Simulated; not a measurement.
A computed series for PbS: response to strain

Base system: PbS in the rock salt structure (space group Fm-3m, No. 225; a = 6.0089 Å). Axes: x, y, z lie along the cube axes.

Strains are applied to the cell and any free atomic positions relax.

Method: PBE (PAW; 420 eV plane waves; scalar-relativistic without spin-orbit coupling).

Notes on the quantities. energy relative to the base: free energy F.

```csv
change,band gap,energy relative to the base,smallest direct gap,electron mass,volume per atom
base,0.49 eV,0 meV/atom,0.49 eV,0.16 mₑ (at L),27.12 Å³
tensor shear ε_xy = +1.71 %,0.34 eV,+2.0 meV/atom,0.46 eV,"0.19 mₑ along z, 0.14 mₑ across (at L)",27.11 Å³
tensor shear ε_xy = +0.86 %,0.42 eV,+0.5 meV/atom,0.48 eV,"0.17 mₑ along z, 0.15 mₑ across (at L)",27.12 Å³
tensor shear ε_xy = +1.43 %,(withheld),(withheld),0.47 eV,"0.18 mₑ along z, 0.15 mₑ across (at L)",27.11 Å³
tensor shear ε_xy = +1.14 %,0.39 eV,+0.9 meV/atom,0.47 eV,"0.18 mₑ along z, 0.15 mₑ across (at L)",27.12 Å³
tensor shear ε_xy = +0.29 %,0.47 eV,+0.1 meV/atom,0.49 eV,–,27.12 Å³
tensor shear ε_xy = +2.00 %,0.31 eV,+2.7 meV/atom,0.46 eV,"0.19 mₑ along z, 0.14 mₑ across (at L)",27.11 Å³
tensor shear ε_xy = +0.57 %,0.44 eV,+0.2 meV/atom,0.48 eV,"0.17 mₑ along z, 0.15 mₑ across (at L)",27.12 Å³
```

Problem. Some entries are withheld; estimate them.

Solution. 
- tensor shear ε_xy = +1.43 %, band gap: 0.36 eV
- tensor shear ε_xy = +1.43 %, energy relative to the base: +1.4 meV/atom

With Pb present, leaving out spin-orbit coupling can change the band edges. Masses are band curvatures over ±0.01 Å⁻¹ around the edge. Stability against distortions was not tested.
